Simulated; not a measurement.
The parent structure is Pb in the fcc (Cu type) structure (space group Fm-3m, No. 225; a = 5.034 Å).

Levels (PAW): PBE (420 eV, no spin-orbit coupling); r2SCAN (500 eV, scalar-relativistic without spin-orbit coupling).

The geometry is relaxed with PBE.

| Item | Result |
|---|---|
| PBE pressure | 0.0 GPa |

### Question
Predict the pressure from r2SCAN.

### Answer
The pressure goes from zero to -1.1 GPa.

Single points use the geometry relaxed with PBE. Their cutoffs differ, which shifts pressures a little. Whether these cells are dynamically stable was not tested.
